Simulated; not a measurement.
# The (221) surface of alpha gallium in its 1x1 cell, outermost plane spacing 0.23 Å in the ideal cut (one of several cuts of this face)

Calculation: PBE (plane waves to 420 eV, PAW).

Slab: 24 atoms, 10.5 Å thick at the start (thin: gaps and levels are the slab's own); k 9x4x1, smearing 0.1 eV, dipole-corrected; all atoms relaxed; held to the start's symmetry, so lower structures may exist; no spin, no spin-orbit, no U.

```
Property                                                              Result
-----------------------------------  ---------------------------------------
surface energy (mean of both faces)                                35 meV/Å²
surface energy before relaxation                                   0.74 J/m²
work function of the top face                                        4.06 eV
energy released by relaxation                                        1.03 eV
cost                                 about 110 core-minutes (a rough figure)
```
